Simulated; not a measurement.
Consider the following.

```
BP
1.0
    3.20000     0.00000     0.00000
   -1.60000     2.77128     0.00000
    0.00000     0.00000     7.61114
B P
2 2
Cartesian
  0.00000   1.84752   1.90279
  1.60000   0.92376   5.70836
  0.00000   1.84752   5.70836
  1.60000   0.92376   1.90279
```

No spin polarisation.

Method: PBE-D3(BJ), without spin-orbit coupling. Γ-centred 12×12×5 mesh, Fermi–Dirac width 0.05 eV.

### Question
Predict the width of the top valence band and space group.

### Answer
* **Width of the top valence band**: 3.30 eV
* **Space group**: P6_3/mmc (No. 194)

A substituted structure can be a hypothetical phase: it was relaxed in the symmetry of its start and not tested for stability.
